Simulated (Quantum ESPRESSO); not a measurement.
A self-consistent single point of GaNi (Pm-3m, 2 atoms in the cell) with Quantum ESPRESSO

Method of the run: PBEsol, SSSP 1.1.2 efficiency (PBE) pseudopotentials (plane waves; Quantum ESPRESSO).

Input:

```fortran
&control
    calculation = 'scf'
    prefix = 'scf'
    outdir = './out'
    pseudo_dir = './'
    tprnfor = .true.
    tstress = .true.
/
&system
    ibrav = 1
    celldm(1) = 5.448169234
    nat = 2
    ntyp = 2
    ecutwfc = 70
    ecutrho = 560
    occupations = 'smearing'
    smearing = 'gaussian'
    degauss = 0.0099958
    input_dft = 'pbesol'
/
&electrons
    conv_thr = 1.0e-11
    mixing_beta = 0.5
/
ATOMIC_SPECIES
Ga    69.7230  Ga.pbe-dn-kjpaw_psl.1.0.0.UPF
Ni    58.6934  ni_pbe_v1.4.uspp.F.UPF
ATOMIC_POSITIONS crystal
Ga    0.000000000    0.000000000    0.000000000
Ni    0.500000000    0.500000000    0.500000000
K_POINTS automatic
9 9 9  0 0 0
```

Log, with long lists cut:

```
     file Ga.pbe-dn-kjpaw_psl.1.0.0.UPF: wavefunction(s)  4S renormalized
     G-vector sticks info
     --------------------
     sticks:   dense  smooth     PW     G-vecs:    dense   smooth      PW
     Sum        1321     665    197                36257    12893    2109

     bravais-lattice index     =            1
     lattice parameter (alat)  =       5.4482  a.u.
     unit-cell volume          =     161.7155 (a.u.)^3
     number of atoms/cell      =            2
     number of atomic types    =            2
     number of electrons       =        31.00
     number of Kohn-Sham states=           20
     kinetic-energy cutoff     =      70.0000  Ry
     charge density cutoff     =     560.0000  Ry
     scf convergence threshold =      1.0E-11
     mixing beta               =       0.5000
     number of iterations used =            8  plain     mixing
     Exchange-correlation= PBESOL
                           (   1   4  10   8   0   0   0)

     crystal axes: (cart. coord. in units of alat)
               a(1) = (   1.000000   0.000000   0.000000 )
               a(2) = (   0.000000   1.000000   0.000000 )
               a(3) = (   0.000000   0.000000   1.000000 )

     reciprocal axes: (cart. coord. in units 2 pi/alat)
               b(1) = (  1.000000  0.000000  0.000000 )
               b(2) = (  0.000000  1.000000  0.000000 )
               b(3) = (  0.000000  0.000000  1.000000 )

     ./Ga.pbe-dn-kjpaw_psl.1.0.0.UPF
     Pseudo is Projector augmented-wave + core cor, Zval = 13.0
     Shape of augmentation charge: PSQ
     Using radial grid of 1205 points,  6 beta functions with:
     Q(r) pseudized with 0 coefficients

     ./ni_pbe_v1.4.uspp.F.UPF
     Pseudo is Ultrasoft + core correction, Zval = 18.0
     Using radial grid of  865 points,  6 beta functions with:
     Q(r) pseudized with 10 coefficients,  rinner =    0.980   0.980   0.980
                                                       0.980   0.980

     atomic species   valence    mass     pseudopotential
     Ga               13.00    69.72300     Ga( 1.00)
     Ni               18.00    58.69340     Ni( 1.00)

     48 Sym. Ops., with inversion, found

   Cartesian axes

     site n.     atom                  positions (alat units)
         1        Ga     tau(   1) = (   0.0000000   0.0000000   0.0000000  )
         2        Ni     tau(   2) = (   0.5000000   0.5000000   0.5000000  )

     number of k points=    35  Gaussian smearing, width (Ry)=  0.0100
                       cart. coord. in units 2pi/alat
        k(    1) = (   0.0000000   0.0000000   0.0000000), wk =   0.0027435
        k(    2) = (   0.0000000   0.0000000   0.1111111), wk =   0.0164609
        k(    3) = (   0.0000000   0.0000000   0.2222222), wk =   0.0164609
   [... 32 lines left out ...]

     Dense  grid:    36257 G-vectors     FFT dimensions: (  45,  45,  45)

     Smooth grid:    12893 G-vectors     FFT dimensions: (  30,  30,  30)

     Initial potential from superposition of free atoms

     starting charge      28.9970, renormalised to      31.0000

     Self-consistent Calculation

     iteration #  1     ecut=    70.00 Ry     beta= 0.50
     Davidson diagonalization with overlap
     ethr =  1.00E-02,  avg # of iterations =  3.6

     total energy              =    -606.38813895 Ry
     estimated scf accuracy    <      22.50052048 Ry

     iteration #  2     ecut=    70.00 Ry     beta= 0.50
     Davidson diagonalization with overlap
     ethr =  1.00E-02,  avg # of iterations =  3.0

     total energy              =    -616.75238378 Ry
     estimated scf accuracy    <      25.95141280 Ry

     iteration #  3     ecut=    70.00 Ry     beta= 0.50
     Davidson diagonalization with overlap
     ethr =  1.00E-02,  avg # of iterations =  2.0

     total energy              =    -617.13400878 Ry
     estimated scf accuracy    <       3.97392164 Ry

   [... 29 blocks of this kind left out ...]

     iteration # 33     ecut=    70.00 Ry     beta= 0.50
     Davidson diagonalization with overlap
     ethr =  9.33E-12,  avg # of iterations =  1.0

     total energy              =    -617.98106127 Ry
     estimated scf accuracy    <          4.9E-10 Ry

     iteration # 34     ecut=    70.00 Ry     beta= 0.50
     Davidson diagonalization with overlap
     ethr =  1.59E-12,  avg # of iterations =  5.2

     End of self-consistent calculation

          k = 0.0000 0.0000 0.0000 (  1575 PWs)   bands (ev):

   -86.6558 -47.0904 -47.0904 -47.0904   1.2867   1.2867   1.6297   1.6297
     1.6297   4.2291  13.5911  13.5911  15.1087  15.1087  15.1087  21.4291
    21.4291  21.4291  27.0840  27.0840

          k = 0.0000 0.0000 0.1111 (  1599 PWs)   bands (ev):

   -86.6557 -47.0931 -47.0902 -47.0902   1.2928   1.3178   1.6178   1.6178
     1.6322   4.4614  13.5509  13.6128  14.9855  14.9855  15.1093  19.7872
    21.8098  21.8098  27.1518  27.7075

   [... 33 blocks of this kind left out ...]

     the Fermi energy is    16.5146 ev

!    total energy              =    -617.98106127 Ry
     estimated scf accuracy    <          9.6E-12 Ry
     smearing contrib. (-TS)   =      -0.00081500 Ry
     internal energy E=F+TS    =    -617.98024627 Ry

     The total energy is F=E-TS. E is the sum of the following terms:
     one-electron contribution =    -276.89232027 Ry
     hartree contribution      =     166.66070097 Ry
     xc contribution           =     -73.17694784 Ry
     ewald contribution        =    -325.63116437 Ry
     one-center paw contrib.   =    -108.94051476 Ry

     convergence has been achieved in  34 iterations

     Forces acting on atoms (cartesian axes, Ry/au):

     atom    1 type  1   force =     0.00000000    0.00000000    0.00000000
     atom    2 type  2   force =     0.00000000    0.00000000    0.00000000

     Total force =     0.000000     Total SCF correction =     0.000000

          total   stress  (Ry/bohr**3)                   (kbar)     P=      -17.59
  -0.00011958   0.00000000   0.00000000          -17.59        0.00        0.00
   0.00000000  -0.00011958   0.00000000            0.00      -17.59        0.00
   0.00000000   0.00000000  -0.00011958            0.00        0.00      -17.59

   JOB DONE.
```

The run converged in 34 iterations.

The starting cell comes from a database of computed structures (which also holds hypothetical and non-ambient phases and stackings), without a prior relaxation at this level. Its lattice was rescaled by a random factor within 2.5 % of one. Spin polarisation is off.

Cost on one core of a shared machine: roughly 3 min.
